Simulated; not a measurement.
**A computed series for HfC: response to strain and stress**

Base system: HfC in the rock salt structure (space group Fm-3m, No. 225; a = 4.651 Å; relaxed with 0.1 eV smearing). Axes: x, y, z lie along the cube axes.

Strains are applied to the cell and any free atomic positions relax; under stress the whole cell relaxes.

All numbers come from PBE, PAW, 420 eV (no spin-orbit coupling).

Candidates:
(a) uniaxial stress, 2 GPa tension along z
(b) uniaxial strain ε_xx = −3.41 %
(c) isotropic strain −0.45 %

Notes on the quantities. energy relative to the base: free energy F.

Task: Order them by energy relative to the base, highest first.

Result: (b) uniaxial strain ε_xx = −3.41 % (+26 meV/atom), (c) isotropic strain −0.45 % (+1.7 meV/atom), (a) uniaxial stress, 2 GPa tension along z (+0.3 meV/atom)

Stability under load was not tested beyond the relaxation. The final runs are not spin-polarised.
